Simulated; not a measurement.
Input:

End structure of a constructed model of the (0001) surface of wurtzite AlN, Al-terminated, 2x2 Si adatom at H3 (bottom of the slab: 3 H on 4 bottom sites):

```xyz
44
Lattice="6.2605 0.0000 0.0000 -3.1303 5.4218 0.0000 0.0000 0.0000 29.5000" Properties=species:S:1:pos:R:3 pbc="T T T"
N      1.5667     0.9027     9.1961
N      4.6937     0.9027     9.1961
N      0.0000     3.6164     9.1961
N      3.1302     3.6145     9.1934
Al     0.0000     1.8073     9.7985
Al     3.1302     1.8833     9.7687
Al    -1.6310     4.4801     9.7687
Al     1.6310     4.4801     9.7679
N      0.0000     1.8073    11.6790
N      3.1303     1.8073    11.6790
N     -1.5651     4.5181    11.6790
N      1.5651     4.5181    11.6790
Al     1.5651     0.9036    12.2734
Al     4.6954     0.9036    12.2734
Al     0.0000     3.6145    12.2734
Al     3.1303     3.6145    12.2734
N      1.5624     0.9052    14.1607
N      4.6979     0.9072    14.1750
N     -0.0018     3.6106    14.1750
N      3.1319     3.6136    14.1762
Al     0.0099     1.8015    14.8008
Al     3.1202     1.8018    14.7940
Al    -1.5655     4.5296    14.7940
Al     1.5652     4.5181    14.7872
N      0.0175     1.7972    16.6949
N      3.1122     1.7967    16.6909
N     -1.5650     4.5390    16.6909
N      1.5645     4.5185    16.6872
Al     1.5653     0.9035    17.4328
Al     4.6946     0.9258    17.2744
Al    -0.0197     3.6041    17.2744
Al     3.1493     3.6035    17.2724
N      1.5649     0.9038    19.3997
N      4.6949     0.8989    19.1584
N      0.0038     3.6173    19.1584
N      3.1263     3.6168    19.1568
Al    -0.0613     1.8426    19.9836
Al     3.1908     1.8427    19.9837
Al    -1.5655     4.4480    19.9837
Al     1.5653     4.5180    19.4277
H      1.5559     0.9090     8.1678
H      4.7046     0.9090     8.1678
H      0.0000     3.6039     8.1678
Si    -1.5659     2.7113    21.8004
```

Model: 44-atom slab, 13.3 Å thick at the start with caps and adatoms (thin: gaps and levels are the slab's own), 4x4x1 mesh, Fermi-Dirac 0.025 eV, dipole correction, single point; on the structure that PBE left under its start's symmetry; spin-polarised, ending with about 1.0 μB a cell; orders that need a larger cell were not tried, no spin-orbit, no U. The program's check for a lower electronic state was not made. It is one candidate, not shown to be the stable structure of the face.

Problem. What is the computed gap of the slab on its k-mesh (r2SCAN, at the PBE geometry and the start's symmetry run with an electronic-structure code)?

Solution. 0.85 eV

Problem. What is the computed highest filled level below the top vacuum level (r2SCAN, at the PBE geometry and the start's symmetry)?

Solution. 5.75 eV
